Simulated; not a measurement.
Starting structure for the (21-30) surface of wurtzite GaN in its 1x1 cell (cut with top plane Ga + N, bottom plane Ga + N), outermost plane spacing 0.35 Å in the ideal cut.

```xyz
44
Lattice="5.2431 0.0000 0.0000 0.0000 8.5153 0.0000 0.0000 0.0000 27.0000" Properties=species:S:1:pos:R:3 pbc="T T T"
Ga     5.2412     1.8247     8.0569
N      1.9733     1.8247     8.0569
Ga     2.6196     3.6494     8.4081
N      4.5949     3.6494     8.4081
Ga     5.2412     7.2988     9.1104
N      1.9733     7.2988     9.1104
Ga     2.6196     0.6082     9.4616
N      4.5949     0.6082     9.4616
Ga     5.2412     4.2576    10.1639
N      1.9733     4.2576    10.1639
Ga     2.6196     6.0823    10.5151
N      4.5949     6.0823    10.5151
Ga     5.2412     1.2165    11.2174
N      1.9733     1.2165    11.2174
Ga     2.6196     3.0412    11.5686
N      4.5949     3.0412    11.5686
Ga     5.2412     6.6906    12.2709
N      1.9733     6.6906    12.2709
Ga     2.6196     0.0000    12.6221
N      4.5949     0.0000    12.6221
Ga     5.2412     3.6494    13.3244
N      1.9733     3.6494    13.3244
Ga     2.6196     5.4741    13.6756
N      4.5949     5.4741    13.6756
Ga     5.2412     0.6082    14.3779
N      1.9733     0.6082    14.3779
Ga     2.6196     2.4329    14.7291
N      4.5949     2.4329    14.7291
Ga     5.2412     6.0823    15.4314
N      1.9733     6.0823    15.4314
Ga     2.6196     7.9071    15.7826
N      4.5949     7.9071    15.7826
Ga     5.2412     3.0412    16.4849
N      1.9733     3.0412    16.4849
Ga     2.6196     4.8659    16.8361
N      4.5949     4.8659    16.8361
Ga     5.2412     0.0000    17.5384
N      1.9733     0.0000    17.5384
Ga     2.6196     1.8247    17.8896
N      4.5949     1.8247    17.8896
Ga     5.2412     5.4741    18.5919
N      1.9733     5.4741    18.5919
Ga     2.6196     7.2988    18.9431
N      4.5949     7.2988    18.9431
```

Level of theory: PBE (plane waves to 420 eV, PAW).

Slab: 44 atoms, Ga22N22, 10.9 Å thick at the start; k 5x3x1, smearing 0.025 eV, dipole-corrected; all atoms relaxed; symmetry of the start imposed; no spin, no spin-orbit, no U.

**Question.** Which atoms move most when this structure relaxes, how far, and what energy is gained?

**Answer.** the energy falls by 2.66 eV. Moves over a fifth of the largest (Å, atoms counted from 1):

```
atom     Δx     Δy     Δz
----  -----  -----  -----
Ga1    0.12   0.17   0.24
Ga3    0.11  -0.22   0.19
Ga5    0.14   0.10   0.26
Ga39   0.14  -0.10  -0.26
Ga41   0.11   0.22  -0.19
Ga43   0.12  -0.17  -0.24
Ga7   -0.03  -0.05  -0.12
Ga37  -0.03   0.05   0.12
N8    -0.03   0.00  -0.05
N38   -0.03   0.00   0.05
```

Path of the relaxation:

```json
[
 {"step": "1", "E − E_final (eV)": "2.659"},
 {"step": "2", "E − E_final (eV)": "0.713"},
 {"step": "3", "E − E_final (eV)": "0.055"},
 {"step": "4", "E − E_final (eV)": "0.006"},
 {"step": "5", "E − E_final (eV)": "0.000"},
 {"step": "6", "E − E_final (eV)": "0.000"}
]
```
